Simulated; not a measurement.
**Unnamed-code run on the (100) slab of KTaO3 (cut from a parent of space group no. 221; 15 atoms in the cell): self-consistent single point**

Method: LDA (PW92), PAW files made with PBE (plane waves; the unnamed code).

Input:

Unnamed-code input:
```yaml
# KTaO3
crystal:
  lattice:
    - [3.90100000, 0.00000000, 0.00000000]
    - [0.00000000, 3.90100000, 0.00000000]
    - [0.00000000, 0.00000000, 21.98720000]
  atoms:
    - { symbol: K, position: [0.50000000, 0.50000000, 0.27288600] }
    - { symbol: K, position: [0.50000000, 0.50000000, 0.45457800] }
    - { symbol: K, position: [0.50000000, 0.50000000, 0.63627000] }
    - { symbol: Ta, position: [0.00000000, 0.00000000, 0.36373400] }
    - { symbol: Ta, position: [0.00000000, 0.00000000, 0.54542600] }
    - { symbol: Ta, position: [0.00000000, 0.00000000, 0.72711400] }
    - { symbol: O, position: [0.50000000, 0.00000000, 0.36373400] }
    - { symbol: O, position: [0.00000000, 0.00000000, 0.27288600] }
    - { symbol: O, position: [0.00000000, 0.50000000, 0.36373400] }
    - { symbol: O, position: [0.50000000, 0.00000000, 0.54542600] }
    - { symbol: O, position: [0.00000000, 0.00000000, 0.45457800] }
    - { symbol: O, position: [0.00000000, 0.50000000, 0.54542600] }
    - { symbol: O, position: [0.50000000, 0.00000000, 0.72711400] }
    - { symbol: O, position: [0.00000000, 0.00000000, 0.63627000] }
    - { symbol: O, position: [0.00000000, 0.50000000, 0.72711400] }
basis:
  ecutwfc: 30.9 Ry
kpoints:
  mp_grid:
    grid: [5, 5, 1]
hamiltonian:
  xc: lda
  pseudopotentials:
    paw: { folder: ./paw }
    kind: paw
scf:
  occupations:
    method: methfessel_paxton
    width: 0.02 Ry
output:
  forces: true
  eigenvalues: true
  stress: true
```

Output (repeated stretches shortened):

```
WARN dft: RAYON_NUM_THREADS=1 ignored (pool sized by the plan → 1); use --threads N
Pseudopotentials: kind: paw
Pseudopotential: K, paw, valence charge 9
Pseudopotential: Ta, paw, valence charge 13
Pseudopotential: O, paw, valence charge 6
Crystal: 15 atoms, lattice volume = 334.597 Å³
Basis set: ecut = 420.4159175005146 eV, 6585 PW (Γ)
Bands: 75, of which v1, the nominal top of the filled ones, is band 60 counted from 1 (59 counted from 0)
Symmetry: 8 space group operations
Space group: P4mm (ITA 99), of the structure as read, at distance tolerance 6.9e-5 Å
k-points: 6 of 25
PAW frozen core: K, regenerated for the run's functional, and the local potential with it
PAW frozen core: Ta, regenerated for the run's functional, and the local potential with it
PAW frozen core: O, regenerated for the run's functional, and the local potential with it
Initial density: superposition of atomic densities (neutral atoms: chi_scale 0, normalization atom)
Initial wavefunctions: pseudopotential atomic-orbital guess
Eigensolver: davidson
Functional: x = slater, c = lda
SCF iter   1: F=—  HF=-38571.863702 eV  |F-HF|=—  |Δ(HF+E_count)|=         —  Δρ=1.35e-1  dr2=7.43e1  ethr=3.10e-3  ⟨swp⟩=7.3  Hψ=1993  notcnv=0
all-band conjugate gradients solve this SCF's bands
preconditioner: auto → Resta (q_TF=auto, 2.300 Å⁻¹)
SCF iter   2: F=—  HF=-38561.889968 eV  |F-HF|=—  |Δ(HF+E_count)|=    9.97e0  S|Δr|=    0.00e0  Δρ=1.66e-1  dr2=6.49e2  ethr=3.10e-3  ⟨swp⟩=3.8  Hψ=1146  notcnv=0  defer=52  recentre
preconditioner: auto → LDOS
SCF iter   3: F=—  HF=-38558.388573 eV  |F-HF|=—  |Δ(HF+E_count)|=    3.50e0  S|Δr|=    0.00e0  Δρ=7.01e-2  dr2=2.76e1  ethr=3.10e-3  ⟨swp⟩=3.2  Hψ=1122  notcnv=0  defer=28
   [... lines left out ...]
SCF iter  15: F=—  HF=-38551.529367 eV  |F-HF|=—  |Δ(HF+E_count)|=   2.74e-5  S|Δr|=    0.00e0  Δρ=1.53e-4  dr2=1.65e-4  ethr=3.40e-7  ⟨swp⟩=2.0  Hψ=676  notcnv=0  defer=28
SCF iter  16: F=—  HF=-38551.529366 eV  |F-HF|=—  |Δ(HF+E_count)|=   7.89e-7  S|Δr|=    0.00e0  Δρ=9.89e-5  dr2=1.58e-4  ethr=1.37e-7  ⟨swp⟩=2.0  Hψ=563  notcnv=0  defer=28
SCF iter  17: F=—  HF=-38551.529365 eV  |F-HF|=—  |Δ(HF+E_count)|=   8.07e-7  S|Δr|=    0.00e0  Δρ=4.53e-5  dr2=2.38e-5  ethr=1.31e-7  ⟨swp⟩=1.0  Hψ=421  notcnv=0  defer=28
SCF iter  18: F=—  HF=-38551.528776 eV  |F-HF|=—  |Δ(HF+E_count)|=   5.89e-4  S|Δr|=    0.00e0  Δρ=1.53e-5  dr2=2.04e-6  ethr=1.98e-8  ⟨swp⟩=1.7  Hψ=455  notcnv=0  defer=27
SCF iter  19: F=—  HF=-38551.528777 eV  |F-HF|=—  |Δ(HF+E_count)|=   4.42e-7  S|Δr|=    0.00e0  Δρ=5.82e-6  dr2=2.58e-7  ethr=1.70e-9  ⟨swp⟩=2.0  Hψ=554  notcnv=0  defer=27
SCF iter  20: F=-38551.528777 eV  HF=-38551.528777 eV  |F-HF|=3.51e-8  |Δ(HF+E_count)|=   3.77e-8  S|Δr|=    0.00e0  Δρ=3.05e-6  dr2=5.96e-8  ethr=8.33e-11  ⟨swp⟩=21.7  Hψ=2693  notcnv=0
SCF 1 converged in 20 iterations: F = -38551.528777 eV  dr2 = 5.96e-8
SCF converged after 20 iterations
Stability not checked (fill_not_monotonic)
Free energy (F): -38551.528777 eV
Harris-Foulkes:  -38551.528777 eV  (|F-HF|=3.51e-8)
Internal energy: -38551.510982 eV  (E = F + TS)
E sigma→0 (E₀):  -38551.524328 eV
Entropy (-TS):   -0.017795 eV (-1.186 meV/atom)
Fermi energy:    3.775445 eV
--- Per-component energies (eV) ---
  E_band       = -1492.616082
  E_kinetic    = 3444.198500
  E_local      = -73249.263930  (includes V_loc(G=0)·N_el)
  E_nonlocal   = 525.186912
  E_hartree    = 35305.059229
  E_xc         = -1986.659714
  E_vxc        = -2006.146521  (∫ρ·V_xc dr)
  E_paw        = -27769.382769  (= ΣΔE_a)
  E_vpaw       = -816.683375  (= ΣTr[D̂ρ^β])
  E_aug_tail   = 0.007539  (compensation charges beyond the density's cutoff)
  E_ewald      = 25176.921466
  E_core_change = 2.421785  (= ΣΔE_core)
  E_smearing   = -0.017795  (= −TS)
  E_closure    = 0.000000  (closes the sum)
  Σ components = -38551.528777   (vs F -38551.528777, Δ=0.00e0)
--- Forces (eV/Å), atoms counted from 1 ---
  atom   1  K     -0.00000000     0.00000000    -0.35067733
  atom   2  K     -0.00000000     0.00000000    -0.38965718
  atom   3  K      0.00000000     0.00000000    -0.19741423
  atom   4  Ta     0.00000000     0.00000000    -4.05108838
  atom   5  Ta    -0.00000000     0.00000000    -3.23887618
  atom   6  Ta    -0.00000000     0.00000000    -4.99848940
  atom   7  O      0.00000000     0.00000000     0.61428716
  atom   8  O      0.00000000     0.00000000     2.22816159
  atom   9  O      0.00000000     0.00000000     0.61428716
  atom  10  O     -0.00000000     0.00000000     0.60342808
  atom  11  O     -0.00000000     0.00000000     2.67861363
  atom  12  O      0.00000000     0.00000000     0.60342808
  atom  13  O      0.00000000     0.00000000     1.25901642
  atom  14  O      0.00000000     0.00000000     3.36633018
   [... lines left out ...]
--- Stress (GPa, compression-positive) ---
        2.187825       0.000000       0.000000
        0.000000       2.187825       0.000000
        0.000000       0.000000      -3.950809
  P = ⅓ Tr σ = 0.1416 GPa (1.416 kbar)
  The stress holds the Pulay correction. Without it, at fixed plane waves, as pw.x and ABINIT print it: P = -0.1168 GPa
--- Band table (eV; the first three rows and the last of 6) ---
  k-point 0: bands = ["-66.1543", "-64.8918", "-63.2832", "-32.8519", "-32.6631", "-32.6631", "-31.5261", "-31.5088", "-31.5088", "-29.9438", "-29.9438", "-29.8692", "-25.2825", "-23.9550", "-23.3803", "-16.2015", "-15.6212", "-15.2898", "-14.8179", [...]
  k-point 1: bands = ["-66.1543", "-64.8918", "-63.2832", "-32.8499", "-32.7028", "-32.6613", "-31.5496", "-31.5238", "-31.5069", "-29.9857", "-29.9418", "-29.8669", "-25.2717", "-23.9443", "-23.3719", "-16.0258", "-15.3640", "-15.1774", "-14.7698", [...]
  k-point 2: bands = ["-66.1542", "-64.8918", "-63.2831", "-32.8467", "-32.7659", "-32.6584", "-31.6144", "-31.5202", "-31.5038", "-30.0522", "-29.9387", "-29.8631", "-25.2543", "-23.9270", "-23.3583", "-15.9311", "-15.1512", "-14.7355", "-14.6200", [...]
  k-point 5: bands = ["-66.1542", "-64.8917", "-63.2830", "-32.8417", "-32.7606", "-32.7603", "-31.6084", "-31.6081", "-31.5148", "-30.0461", "-30.0457", "-29.8575", "-25.2341", "-23.9069", "-23.3410", "-15.0035", "-14.6291", "-14.5809", "-13.6247", [...]
```

The run converged in 20 iterations.

The starting cell comes from a database of computed structures (which also holds hypothetical and non-ambient phases and stackings), without a prior relaxation at this level. The slab is cut from that crystal, and its faces are unrelaxed. Its lattice was rescaled in the plane by a random factor within 2.5 % of one. Spin-orbit coupling is off. Spin polarisation is off. The two faces of this cut differ, and no dipole correction was used. Forces in this geometry exceed 1 eV/Å.
